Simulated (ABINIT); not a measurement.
Input and output of a relaxation of the atoms for CaF2 (I4mm, 3 atoms in the cell) (ABINIT).

Computed with PBE, norm-conserving pseudopotentials (PseudoDojo nc-sr-05 PBE standard) (plane waves; ABINIT).

Input:

```
# CaF2, PseudoDojo nc-sr-05 PBE standard
pp_dirpath "./"
pseudos "Ca.upf, F.upf"
acell 3*1.0
rprim
         0.0000000000    5.1847470818    5.1847470818
         5.1847470818    0.0000000000    5.1847470818
         5.1847470818    5.1847470818   -0.0000000000
natom 3
ntypat 2
znucl 20 9
typat 1 2 2
xcart
         2.7436500000    2.7436500000    0.1500008328
         1.3718250000    1.3718250000    1.3718250000
         4.1154750000    4.1154750000    4.1154750000
      Angstrom
ecut 42 Ha
ixc 11
occopt 3
tsmear 0.00073499
nband 17
kptopt 1
ngkpt 5 5 5
nshiftk 1
shiftk 0 0 0
nstep 60
tolvrs 1.0e-10
ionmov 2
ntime 40
tolmxf 0.000972
prtwf 0
prtden 0
enunit 1
```

The program printed (abridged):

```
--- !BeginCycle
solver: {iscf: 7, nstep: 60, nline: 4, wfoptalg: 0, }
tolerances: {tolvrs: 1.00E-10, }
...

     iter   Etot(hartree)      deltaE(h)  residm     vres2
 ETOT  1  -88.147282565889    -8.815E+01 1.445E-01 4.052E+02
 ETOT  2  -88.166919662032    -1.964E-02 5.038E-02 4.747E+02
 ETOT  3  -88.282696112571    -1.158E-01 5.618E-03 7.657E+00
 ETOT  4  -88.284067404934    -1.371E-03 6.581E-03 1.542E-01
 ETOT  5  -88.284077335354    -9.930E-06 5.164E-03 1.868E-02
   [... 2 lines left out ...]
 ETOT  8  -88.284078254061    -5.032E-09 1.327E-03 1.086E-06
 ETOT  9  -88.284078254239    -1.774E-10 4.749E-04 1.786E-08
 ETOT 10  -88.284078254241    -2.231E-12 6.803E-04 1.009E-09
 ETOT 11  -88.284078254241    -3.553E-13 3.574E-04 5.594E-11
 At SCF step   11       vres2   =  5.59E-11 < tolvrs=  1.00E-10 =>converged.

 Cartesian components of stress tensor (hartree/bohr^3)
  sigma(1 1)= -5.86934801E-05  sigma(3 2)=  0.00000000E+00
  sigma(2 2)= -5.86934801E-05  sigma(3 1)=  0.00000000E+00
  sigma(3 3)= -4.45154454E-05  sigma(2 1)=  0.00000000E+00

---OUTPUT-----------------------------------------------------------------------

 Cartesian coordinates (xcart) [bohr]
  5.18474710449170E+00  5.18474710449170E+00  2.83460493696770E-01
  2.59237356359170E+00  2.59237356359170E+00  2.59237356359169E+00
  7.77712064539170E+00  7.77712064539170E+00  7.77712064539169E+00
 Reduced coordinates (xred)
  2.73360001196394E-02  2.73360001196394E-02  9.72664004256986E-01
  2.50000002188313E-01  2.50000002188313E-01  2.50000002188313E-01
   [... lines left out ...]
 At Broyd/MD step   3, gradients are converged :
 Fermi (or HOMO) energy (eV) =   6.77529   Average Vxc (eV)=  -9.62509
total_energy        : -8.82857319922147E+01
   [... lines left out ...]
     2        0.008898074759      0.008898074759     -0.008898074759
     3        0.008898074759      0.008898074759     -0.008898074759

-Cartesian components of stress tensor (GPa)         [Pressure=  7.3365E-01 GPa]
- sigma(1 1)= -7.33718823E-01  sigma(3 2)=  0.00000000E+00
- sigma(2 2)= -7.33718823E-01  sigma(3 1)=  0.00000000E+00
- sigma(3 3)= -7.33499554E-01  sigma(2 1)=  0.00000000E+00

 Calculation completed.
```

The run converged. 

Summary of the result:
- Free energy E − TS: -2402.38 eV
- Top of the valence band (on the code's own zero): 1.05 eV
- Gap on the k-point mesh: 7.31 eV
- Pressure: 0.73 GPa
- Largest force (vector length): 0.014 eV/Å
- Relaxation steps: 3

The starting cell has typed, rounded lattice constants, without a prior relaxation at this level. Its lattice was rescaled by up to half a per cent. For this run, on top of that: one atom moved by 0.15 angstrom. The relaxation keeps the symmetry of its start, so its end need not be a minimum.

Cost on one core of a shared machine: roughly 3 min.
